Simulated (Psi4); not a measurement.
Psi4 1.11, PBE0/def2-svp, scf_type pk: Hg(I)2 ([I][Hg][I]), 3 atoms. The geometry is a generated start, not checked to be a minimum at this level.

```yaml
task: energy
method: pbe0
basis: def2-svp
memory: 7 GB
e_convergence: 1e-08
d_convergence: 1e-07
guess: auto, which took SAD (default)
diis_max_vecs: 10 (default)
scf_initial_accelerator: adiis (default)
dft_radial_points: 75 (default)
dft_spherical_points: 302 (default)
effective_core_potentials: those of the basis set, past Kr
basis_functions: 84
grid_points: 61780
```

```xyz
3

Hg    -0.0002    -0.0005     0.0004
I     -0.2141     2.0199    -1.6102
I      0.2143    -2.0195     1.6098
```

The reference run uses exact four-centre integrals (scf_type = pk). One run each, on a shared machine, so no times are given.

Settings tried, all else as in the reference:
- scf_type = cd, cholesky_tolerance = 0.001
- scf_type = cd, cholesky_tolerance = 0.0001 (default)
- scf_type = dfdirj+cosx
- scf_type = dfdirj+link
- scf_type = mem_df
- scf_type = dfdirj+snlink
- scf_type = dfdirj+cosx, cosx_radial_points_final = 25, cosx_spherical_points_final = 50
- scf_type = dfdirj+cosx, cosx_radial_points_final = 50, cosx_spherical_points_final = 194
- scf_type = dfdirj+cosx, cosx_radial_points_final = 75, cosx_spherical_points_final = 302
- scf_type = cd, cholesky_tolerance = 1e-06
- scf_type = cd, cholesky_tolerance = 1e-05

**Question.** Which of these stay within 0.10 meV/atom in energy of the reference run?

**Answer.** Within it: scf_type = cd, cholesky_tolerance = 1e-06; scf_type = cd, cholesky_tolerance = 1e-05; scf_type = dfdirj+snlink; scf_type = dfdirj+cosx, cosx_radial_points_final = 50, cosx_spherical_points_final = 194. At the edge (between 0.75 and 1.33 times the tolerance): scf_type = mem_df; scf_type = dfdirj+link. Outside: scf_type = dfdirj+cosx, cosx_radial_points_final = 75, cosx_spherical_points_final = 302; scf_type = dfdirj+cosx; scf_type = cd, cholesky_tolerance = 0.0001 (default); scf_type = dfdirj+cosx, cosx_radial_points_final = 25, cosx_spherical_points_final = 50; scf_type = cd, cholesky_tolerance = 0.001.

```json
[
 {"setting": "scf_type = cd, cholesky_tolerance = 1e-06", "energy against the reference": "−0.048 meV/atom"},
 {"setting": "scf_type = cd, cholesky_tolerance = 1e-05", "energy against the reference": "−0.061 meV/atom"},
 {"setting": "scf_type = dfdirj+snlink", "energy against the reference": "−0.068 meV/atom"},
 {"setting": "scf_type = dfdirj+cosx, cosx_radial_points_final = 50, cosx_spherical_points_final = 194", "energy against the reference": "−0.069 meV/atom"},
 {"setting": "scf_type = mem_df", "energy against the reference": "+0.10 meV/atom"},
 {"setting": "scf_type = dfdirj+link", "energy against the reference": "−0.11 meV/atom"},
 {"setting": "scf_type = dfdirj+cosx, cosx_radial_points_final = 75, cosx_spherical_points_final = 302", "energy against the reference": "−0.16 meV/atom"},
 {"setting": "scf_type = dfdirj+cosx", "energy against the reference": "+0.71 meV/atom"},
 {"setting": "scf_type = cd, cholesky_tolerance = 0.0001 (default)", "energy against the reference": "+2.5 meV/atom"},
 {"setting": "scf_type = dfdirj+cosx, cosx_radial_points_final = 25, cosx_spherical_points_final = 50", "energy against the reference": "+11 meV/atom"},
 {"setting": "scf_type = cd, cholesky_tolerance = 0.001", "energy against the reference": "+37 meV/atom"}
]
```

Total energies are compared; such shifts often cancel in part in energy differences. The DFDIRJ builders fit J, which adds its shift to that of exchange. Psi4 runs the final COSX grid once, on the density of the start grid. No test of the SCF solution's stability was run. Also tried and not ranked: scf_type = direct (same energy as a listed run); scf_type = cd, cholesky_tolerance = 0.01 (possibly another state). The tolerance is a choice made for this comparison.
